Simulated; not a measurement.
A computed series for BN: pressure series

The reference is BN in the h-BN type structure (space group P6_3/mmc, No. 194; layered, stacked along the Cartesian z axis).

```yaml
crystal:
  lattice:
    - [2.50644, 0.00000, 0.00000]
    - [-1.25322, 2.17064, 0.00000]
    - [0.00000, 0.00000, 6.61469]
  atoms:
    - { symbol: B, position: [0.33333, 0.66667, 0.25000] }
    - { symbol: B, position: [0.66667, 0.33333, 0.75000] }
    - { symbol: N, position: [0.33333, 0.66667, 0.75000] }
    - { symbol: N, position: [0.66667, 0.33333, 0.25000] }
```

Cell and atoms are relaxed at each pressure.

All numbers come from an electronic-structure code, PBE-D3(BJ), PAW, cutoff 420 eV, no spin-orbit coupling.

Candidates:
(a) pressure 9 GPa
(b) pressure 1.8 GPa
(c) pressure 18 GPa

For the base:

* **Band gap**: 4.24 eV

Task: Order them by band gap, highest first.

Result: (b) pressure 1.8 GPa (4.16 eV), (a) pressure 9 GPa (4.04 eV), (c) pressure 18 GPa (3.95 eV)

From pressure 18 GPa on, the axis ratios lie over 15 % from the base's, so the cell there is far from its starting form. Load acts through the strain it causes; cell and atoms are relaxed under it. Stability against distortions was not tested. No other phases were tried under pressure.
